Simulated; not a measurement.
Consider the energy of configuration A over configuration B. The value is E(A) − E(B).

Cell A: a slab of Ti (hcp, P6₃/mmc) cut along (0001), 37 atoms, hexagonal cell of 8.82 Å (67.4 Å²), symmetry Cm within 0.02 Å, 8.7 Å thick under 16 Å of vacuum, in-plane vectors held at the crystal's; planes from bottom to top: Ti9 × 3 | Ti8 | Sn | Ti, its two faces unlike (dipole correction applied); added, foreign or displaced atoms: Sn in place of one Ti of the top Ti plane, standing slightly above it, and a Ti adatom bound to 3 Ti at 2.55–2.84 Å; spin state with PBE: run without spin, k-point mesh 5×5×1.
```xyz
37
Lattice="8.8196 0.0000 0.0000 4.4098 7.6380 0.0000 0.0000 0.0000 25.1080" Properties=species:S:1:pos:R:3 pbc="T T T"
Ti     8.8162     1.7159     8.0913
Ti     2.9432     1.7159     8.0913
Ti     5.8797     1.7538     8.1598
Ti    10.2895     4.2794     8.1745
Ti     4.4383     4.3093     8.1084
Ti     7.3211     4.3093     8.1084
Ti    11.7736     6.8344     8.0897
Ti     5.8797     6.8104     8.2118
Ti     8.8053     6.8344     8.0897
Ti    -0.0305     0.0492    10.3193
Ti     2.9704     0.0492    10.3193
Ti     5.8797    -0.0130    10.2525
Ti     1.4699     2.5421    10.2693
Ti     4.3481     2.6279    10.2633
Ti     7.4114     2.6279    10.2633
Ti     2.9686     5.1555    10.2827
Ti     5.8797     5.0890    10.3929
Ti     8.7909     5.1555    10.2827
Ti     8.8655     1.6997    12.7087
Ti     2.8940     1.6997    12.7087
Ti     5.8797     1.7071    12.4983
Ti    10.2895     4.2197    12.7463
Ti     4.4267     4.3350    12.7158
Ti     7.3327     4.3350    12.7158
Ti    11.7554     6.8396    12.7467
Ti     5.8797     6.7937    12.8033
Ti     8.8235     6.8396    12.7467
Ti    -0.0184    -0.0027    14.9926
Ti     2.9583    -0.0027    14.9926
Ti     5.8797     0.1486    14.8875
Ti     1.4699     2.5516    14.9533
Ti     4.4828     2.5446    14.7329
Ti     7.2766     2.5446    14.7329
Ti     2.9497     5.1203    14.9182
Sn     5.8797     5.0416    15.5049
Ti     8.8097     5.1203    14.9182
Ti     5.8797     2.2208    16.8364
```

Cell B: a slab of Ti (hcp, P6₃/mmc) cut along (0001), 37 atoms, hexagonal cell of 8.82 Å (67.4 Å²), symmetry P3m1 within 0.02 Å, 9.0 Å thick under 16 Å of vacuum, in-plane vectors held at the crystal's; planes from bottom to top: Ti9 × 4 | Sn; added, foreign or displaced atoms, above the top plane: Sn bound to 3 Ti at 2.85 Å; spin state with PBE: run without spin, k-point mesh 5×5×1.
```xyz
37
Lattice="8.8196 0.0000 0.0000 4.4098 7.6380 0.0000 0.0000 0.0000 25.2577" Properties=species:S:1:pos:R:3 pbc="T T T"
Ti     8.8275     1.6927     8.1190
Ti     2.9319     1.6927     8.1190
Ti     5.8797     1.6866     8.1109
Ti    10.2895     4.2430     8.1338
Ti     4.4005     4.2487     8.1109
Ti     7.3589     4.2487     8.1109
Ti    11.7597     6.7895     8.1338
Ti     5.8797     6.7985     8.1190
Ti     8.8192     6.7895     8.1338
Ti    -0.0092    -0.0053    10.2991
Ti     2.9490    -0.0053    10.2991
Ti     5.8797    -0.0068    10.3056
Ti     1.4699     2.5566    10.2991
Ti     4.4114     2.5469    10.2624
Ti     7.3480     2.5469    10.2624
Ti     2.9340     5.0954    10.3056
Ti     5.8797     5.0901    10.2624
Ti     8.8254     5.0954    10.3056
Ti     8.8463     1.6819    12.6920
Ti     2.9131     1.6819    12.6920
Ti     5.8797     1.6706    12.6669
Ti    10.2895     4.2392    12.8080
Ti     4.3866     4.2567    12.6669
Ti     7.3728     4.2567    12.6669
Ti    11.7630     6.7914    12.8080
Ti     5.8797     6.8202    12.6920
Ti     8.8160     6.7914    12.8080
Ti     0.0332     0.0192    14.9335
Ti     2.9067     0.0192    14.9335
Ti     5.8797     0.0632    14.9815
Ti     1.4699     2.5077    14.9335
Ti     4.4185     2.5510    14.8116
Ti     7.3409     2.5510    14.8116
Ti     2.9946     5.0604    14.9815
Ti     5.8797     5.0819    14.8116
Ti     8.7648     5.0604    14.9815
Sn     5.8797     3.3947    17.1075
```

All numbers come from an electronic-structure code, plane waves with PAW, the program's default PAW set, cutoff 420 eV, 500 eV for r2SCAN. The structures are at rest with PBE, within the held lattices; other levels are single points on them. Neutral cells; Fermi-Dirac smearing of at most 0.10 eV in the solids, energies taken to zero width. The lattices are those relaxed with PBE, so at other levels the solids can be strained, which adds to the spread. Cell B is relaxed from a start prepared with the learned potential CHGNet, cell A from an unprepared start, both on a coarser mesh till forces fall under 0.03 eV/Å. A dispersion term (D3(BJ), or D4 for r2SCAN) was computed beside these levels and is taken off wherever the name lacks it. Static lattices, no vibrational contributions. The structures are the rest points that the relaxations reached, not proven lowest. Spin-orbit coupling is left out. No correction for cell size. Cell A has symmetry Cm within 0.02 Å and got no random move, so less symmetric positions, which may lie lower, weren't tried. Cell B has symmetry P3m1 within 0.02 Å and got no random move, so less symmetric positions, which may lie lower, weren't tried.

**Question.** What is the computed value (PBE)?

**Answer.** -0.18 eV for A less B, so A lies lower.

**Question.** List the value at the remaining levels and say how far they part.

**Answer.** 
| Functional | value (eV) | less PBE |
|---|---|---|
| r2SCAN | -0.32 | -0.14 |

The levels shown span 0.14 eV, from r2SCAN (-0.32) to PBE (-0.18).
